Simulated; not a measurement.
## Response to strain in PtSe2

The parent structure is PtSe$_{2}$ in the CdI2 type structure (space group P-3m1, No. 164; a = 3.739 Å, c = 4.635 Å; layered; relaxed with 0.1 eV smearing). Axes: x lies along a and z along c of the hexagonal cell.

Strains are applied to the cell and any free atomic positions relax; under biaxial strain the out-of-plane vector relaxes too.

Calculations: PBEsol-D3(BJ), scalar-relativistic without spin-orbit coupling.

Candidates:
(a) biaxial strain −1.00 %, plane normal [001], relaxed out of plane
(b) biaxial strain −3.00 %, plane normal [001], relaxed out of plane
(c) biaxial strain +2.50 %, plane normal [001], relaxed out of plane
(d) biaxial strain −0.50 %, plane normal [001], relaxed out of plane
(e) biaxial strain +1.00 %, plane normal [001], relaxed out of plane

Task: Order them by out-of-plane strain, lowest first.

Result: (c) biaxial strain +2.50 %, plane normal [001], relaxed out of plane (-3.06 %), (e) biaxial strain +1.00 %, plane normal [001], relaxed out of plane (-1.25 %), (d) biaxial strain −0.50 %, plane normal [001], relaxed out of plane (+0.64 %), (a) biaxial strain −1.00 %, plane normal [001], relaxed out of plane (+1.30 %), (b) biaxial strain −3.00 %, plane normal [001], relaxed out of plane (+4.10 %)

No phonon test of stability was made. The final runs are not spin-polarised.
